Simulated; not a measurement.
MgTe: response to strain

Base system: MgTe in the zinc blende structure (space group F-43m, No. 216).

```xyz
2
Lattice="0.0000 3.2196 3.2196 3.2196 0.0000 3.2196 3.2196 3.2196 0.0000" Properties=species:S:1:pos:R:3 pbc="T T T"
Mg     0.0000     0.0000     0.0000
Te     1.6098     1.6098     1.6098
```

Strains are applied to the cell and any free atomic positions relax.

Calculations: Kohn–Sham DFT with the PBEsol functional, run with PAW and 420 eV plane waves, without spin-orbit coupling.

Notes on the quantities. energy relative to the base: free energy F.

| change | electron mass | band gap | energy relative to the base | pressure |
|---|---|---|---|---|
| base | 0.16 mₑ (at Γ) | 2.35 eV | 0 meV/atom | -0.01 GPa |
| isotropic strain −2.00 % | 0.17 mₑ (at Γ) | 2.62 eV | +14 meV/atom | 2.48 GPa |
| isotropic strain −1.50 % | 0.17 mₑ (at Γ) | 2.55 eV | +7.9 meV/atom | 1.79 GPa |
| isotropic strain −0.50 % | 0.17 mₑ (at Γ) | 2.41 eV | +0.8 meV/atom | 0.55 GPa |
| isotropic strain +0.50 % | 0.16 mₑ (at Γ) | 2.28 eV | [?] | -0.53 GPa |
| isotropic strain +1.00 % | 0.16 mₑ (at Γ) | [?] | +3.3 meV/atom | -1.02 GPa |
| isotropic strain +1.50 % | 0.16 mₑ (at Γ) | 2.16 eV | +7.4 meV/atom | -1.48 GPa |
| isotropic strain +2.00 % | 0.16 mₑ (at Γ) | 2.10 eV | [?] | -1.91 GPa |
| isotropic strain +2.50 % | 0.16 mₑ (at Γ) | 2.04 eV | +20 meV/atom | -2.31 GPa |
| isotropic strain +3.00 % | 0.16 mₑ (at Γ) | 1.98 eV | +28 meV/atom | -2.68 GPa |

Task: Fill in the withheld entries from the trend.

Result: 
- isotropic strain +0.50 %, energy relative to the base: +0.9 meV/atom
- isotropic strain +1.00 %, band gap: 2.22 eV
- isotropic strain +2.00 %, energy relative to the base: +13 meV/atom

With Te present, leaving out spin-orbit coupling can change the band edges. Masses are band curvatures over ±0.01 Å⁻¹ around the edge. No phonon test of stability was made.
